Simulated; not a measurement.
Base system: LiBr in the rock salt structure (space group Fm-3m, No. 225; a = 5.511 Å). Axes: x, y, z lie along the cube axes.

Method: Kohn–Sham DFT with the PBE functional, run with PAW and 420 eV plane waves, no SOC.

Before the change:

- Band gap: 4.91 eV

One thing is altered: strain tensor (xx, yy, zz, yz, xz, xy) = (+0.26, +0.94, −0.49, +0.05, −0.64, −0.42) %, atoms relaxed at fixed cell.

Estimate the effect on the energy relative to the base.

The energy grows by 0.5 meV/atom.

Predict the new band gap.

The band gap falls by 0.07 eV (4.91 eV → 4.84 eV).

No phonon test of stability was made.
